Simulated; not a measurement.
## A computed series for LaSb: response to strain

The parent structure is LaSb in the rock salt structure (space group Fm-3m, No. 225; a = 6.4519 Å; relaxed with 0.1 eV smearing). Axes: x, y, z lie along the cube axes.

Strains are applied to the cell and any free atomic positions relax; under biaxial strain the out-of-plane vector relaxes too.

Level of theory: PBEsol, no spin-orbit coupling.

Notes on the quantities. energy relative to the base: free energy F; pressure: mean of the normal stresses, compression positive.

```csv
variant,volume per atom,energy relative to the base,pressure
base,33.57 Å³,0 meV/atom,0.0 GPa
"biaxial strain −1.20 %, plane normal [110], relaxed out of plane",?,+3.3 meV/atom,0.9 GPa
"biaxial strain −0.87 %, plane normal [110], relaxed out of plane",33.21 Å³,?,0.6 GPa
"biaxial strain +1.36 %, plane normal [110], relaxed out of plane",34.13 Å³,+3.9 meV/atom,-0.9 GPa
"biaxial strain +0.60 %, plane normal [111], relaxed out of plane",33.75 Å³,+0.6 meV/atom,?
isotropic strain −1.98 %,31.62 Å³,+22 meV/atom,3.9 GPa
tensor shear ε_xy = −2.58 %,33.55 Å³,+5.0 meV/atom,0.0 GPa
```

### Question
Some entries are withheld; estimate them.

### Answer

- biaxial strain −1.20 %, plane normal [110], relaxed out of plane, volume per atom: 33.08 Å³
- biaxial strain −0.87 %, plane normal [110], relaxed out of plane, energy relative to the base: +1.7 meV/atom
- biaxial strain +0.60 %, plane normal [111], relaxed out of plane, pressure: -0.3 GPa

A biaxial case was relaxed in a doubled cell and then solved in the primitive one. Stability against distortions was not tested. All final runs are without spin polarisation.
